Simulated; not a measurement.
Start from InSb in the zinc blende structure (space group F-43m, No. 216; a = 6.450 Å). Axes: x, y, z lie along the cube axes.

The values are results of LDA/PAW, without spin-orbit coupling, not measurements.

Now apply this change: tensile biaxial strain of 0.42 % in the plane normal to [111], as in epitaxy on a mismatched substrate; the out-of-plane cell vector and the atoms relax.

Task: What does the calculation give for the valley order after the change?

Result: The valley order (the lowest conduction-band minima on the path, energy above the VBM, named in the base's zone) is Γ 0.02 eV; L along [111] 0.35 eV; L along [1-1-1] 0.43 eV; a point along [001], about 0.8 Å⁻¹ from Γ 1.12 eV.

LDA inverts the bands of InSb at Γ: the s-like level, in reality the conduction-band minimum, falls below the p-like valence top. The Γ minimum given here is therefore a p-like level split off by the strain, not the usual s-like valley. Its 0.02 eV is only an upper estimate: the p-like bands cross or nearly cross close to Γ, between the sampled points of the path, so the true valence top can lie higher, and the true conduction minimum lower and slightly off Γ. With Sb present, leaving out spin-orbit coupling can also change the band edges. Stability against distortions was not tested. All final runs are without spin polarisation.
